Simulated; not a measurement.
Base system: AgI in the rock salt structure (space group Fm-3m, No. 225; a = 5.985 Å; a cell from a computed database, its experimental status unchecked). Axes: x, y, z lie along the cube axes.

Calculations: DFT with PBEsol, PAW potentials and a 420 eV plane-wave cutoff, no spin-orbit coupling.

Before the change:

The smallest direct gap comes out as 2.48 eV.

Modification: a free-standing slab of 5 layers (10 atoms, 2 a layer) is cut normal to the z axis, with 15 Å of vacuum and the in-plane cell held at bulk.

### Question
How does this affect the smallest direct gap, excess energy per area of both faces and gap character?

### Answer
The smallest direct gap falls by 0.51 eV to 1.97 eV; the excess energy per area of both faces (slab less bulk energy over the cell's area: twice a surface energy) comes out as 0.34 J/m²; the gap character amounts to indirect, X → M.

Slab and bulk use different k-meshes, which limits the precision of the excess energy. With I present, leaving out spin-orbit coupling can change the band edges. No phonon test of stability was made. This is not the structure that AgI has at room temperature and ambient pressure. Labels are those of the standard path for the cell's own space group.
